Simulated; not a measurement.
What uniaxial strain ε_zz = +5.28 % does to HgTe

The reference is HgTe in the zinc blende structure (space group F-43m, No. 216; a = 6.510 Å). Axes: x, y, z lie along the cube axes.

Now apply this change: uniaxial strain ε_zz = +5.28 %, all other strain components held at zero; the atoms relax in the strained cell.

Level of theory: plane-wave PAW DFT at the PBEsol level (unnamed code 420 eV), no SOC. Settings: 9×9×9 k-points, 0.05 eV Fermi–Dirac smearing.

```csv
quantity,base,changed,shift
volume per atom,34.48 Å³,36.30 Å³,+1.82 Å³
space group,F-43m (No. 216),I-4m2 (No. 119),–
shortest interatomic distance,2.819 Å,2.869 Å,+0.050 Å
energy relative to the base (free energy F),0 meV/atom,+15 meV/atom,+15 meV/atom
band gap,zero,zero,–
"stress (xx, yy, zz, yz, xz, xy; compression positive) (rough)",–,"(-1.6, -1.6, -2.6, 0.0, 0.0, 0.0) GPa",–
```

A case with no gap was solved on a k-mesh chosen for an insulator, which is coarse for it. Without a gap, meshes like the base's 9×9×9 leave anisotropic stresses uncertain by several tenths of a GPa, and small strain energies with them. Spin-orbit coupling, missing from the scalar runs, can matter with Hg and Te. Whether these cells are dynamically stable was not tested. All final runs are without spin polarisation. The zero gap of the unstrained crystal is a property of the material: zinc blende HgTe is a semimetal with an inverted band order.
